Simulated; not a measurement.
**Mg2Si, pressure series**

Take Mg2Si (space group Fm-3m, No. 225; a = 6.3397 Å) as the base.

Cell and atoms are relaxed at each pressure.

Method: Kohn–Sham DFT with the r2SCAN functional, run with PAW and 500 eV plane waves, no spin-orbit coupling, earlier PAW set.

| pressure (GPa) | volume per atom (Å³/atom) |
|---|---|
| -2 | 22.039 |
| -1 | 21.620 |
| 0 | 21.233 |
| 0.9 | 20.920 |
| 2.1 | 20.533 |
| 4.5 | ? |
| 9 | 18.800 |
| 15 | 17.720 |
| 30 | 15.854 |

Fit the third-order Birch–Murnaghan form P(V) = (3B₀/2)[(V₀/V)^(7/3) − (V₀/V)^(5/3)]·[1 + (3/4)(B₀′ − 4)((V₀/V)^(2/3) − 1)] (squares taken in P) to the rows shown and predict the withheld row.

Least squares on the printed values gives V₀ = 21.238 Å³/atom, B₀ = 58.3 GPa, B₀′ = 3.9; this predicts 19.848 Å³/atom, and the run gives 19.844 Å³/atom, 0.004 lower.

Load acts through the strain it causes; cell and atoms are relaxed under it. Stability against distortions was not tested. No other phases were tried under pressure. The final runs are not spin-polarised.
